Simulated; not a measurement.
Consider Mo in the bcc (W type) structure (space group Im-3m, No. 229).

```
CELL_PARAMETERS angstrom
     -1.58037     1.58037     1.58037
      1.58037    -1.58037     1.58037
      1.58037     1.58037    -1.58037
ATOMIC_POSITIONS crystal
  Mo 0.00000 0.00000 0.00000
```

Cartesian axes are those of the cell as printed.

Level of theory: PBE, scalar-relativistic without spin-orbit coupling.

Base values:

The pressure is 0.0 GPa. The shortest interatomic distance comes out as 2.737 Å and the band gap comes out as zero.

One thing is altered: uniaxial strain ε_zz = −5.52 %, all other strain components held at zero, atoms relaxed at fixed cell.

### Question
Predict the new pressure.

### Answer
The pressure (mean of the normal stresses, compression positive) goes from zero to 17.2 GPa.

### Question
Predict the new shortest interatomic distance.

### Answer
The shortest interatomic distance shrinks by 0.049 Å (2.737 Å → 2.688 Å).

### Question
Estimate the effect on the energy relative to the base.

### Answer
The energy grows by 78 meV/atom.

### Question
What happens to the band gap?

### Answer
The band gap stays zero.

Without a gap, meshes like the base's 21×21×21 leave anisotropic stresses uncertain by several tenths of a GPa, and small strain energies with them. No phonon test of stability was made. The final runs are not spin-polarised.
